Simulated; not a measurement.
Take HfS2 in the CdI2 type structure (space group P-3m1, No. 164; a = 3.6057 Å, c = 5.7676 Å; layered, stacked along the Cartesian z axis) as the base. Axes: x lies along a and z along c of the hexagonal cell.

Computed with Kohn–Sham DFT with the PBE-D3(BJ) functional, run with PAW and 420 eV plane waves, without spin-orbit coupling.

It is then changed as follows: the cell is compressed by 1.50 % along x with no lateral relaxation; the atoms relax in the strained cell.

Task: Predict the stress tensor and what it implies for the stiffness.

Result: Stress of the strained cell less that of the base (GPa, compression positive):
```
   2.26    0.00    0.00
   0.00    0.40   -0.05
   0.00   -0.05    0.12
```

Then −Δσ_ii/ε with ε = -0.0150 gives secant stiffness values (nonlinear terms included at this strain): C11 ≈ 151 GPa and C12 ≈ 26 GPa.

No phonon test of stability was made.
